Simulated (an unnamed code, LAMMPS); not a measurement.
# Dielectric constant ε0 (ions relaxed) of corundum Ga2O3 (metastable phase): levels of theory against measurement

Reference value: 14.1 ± 0.1 (measured, temperature not stated, not corrected to a static lattice, mean of the two values across and the one along c; as tabulated in Stokey et al. (2021), arXiv:2108.12058).

```
level (code)                                  value  cell (Å³/atom)
--------------------------------------------  -----  --------------
ionic model bush1994 (shell model, LAMMPS)     11.7            9.60
ionic model cherry1995 (shell model, LAMMPS)   5.15            9.18
ionic model grimes1999 (shell model, LAMMPS)   7.35            9.47
LDA (unnamed code)                                   14.2            9.41
PBE (unnamed code)                                      …           10.06
PBEsol (unnamed code)                                   …            9.61
r²SCAN (unnamed code)                                14.2            9.64
```

Problem. What belongs in the gaps?

Solution. 
- PBE (unnamed code), value: 16.4
- PBEsol (unnamed code), value: 14.5

Differences against the reference: ionic model bush1994 -17.0 %, ionic model cherry1995 -63 %, ionic model grimes1999 -48 %, LDA +0.7 %, PBE +16.3 %, PBEsol +2.8 %, r²SCAN +0.7 %.

Once the reference is moved by up to 5.0 % (a margin picked here for doubts on the reference and the settings, and for temperature and zero-point motion) and values within 1.7 % count as equal, the nearest can be LDA (+0.7 %), r²SCAN (+0.7 %) or PBEsol (+2.8 %). Of all the levels shown, ionic model cherry1995 (-63 %) misses by most. Within 10 %: LDA, PBEsol, r²SCAN.

The reference isn't brought to a static lattice, while the calculations are for one, so the differences are not the levels' errors alone. For crystals that are not cubic the mean over three axes is given.  Values are at the level's own relaxed cell; PBEsol at the measured cell. Cutoffs differ between the levels. The unnamed code's density-functional and Hartree–Fock values are scalar-relativistic unless marked +SOC, with PAW data made under PBE.

Empirical potentials (ionic model bush1994, ionic model cherry1995, ionic model grimes1999) are fitted to chosen data: where that held the value shown, agreement is built in, and what lay outside the fit can be far off.

Differences are worked out from the printed values.
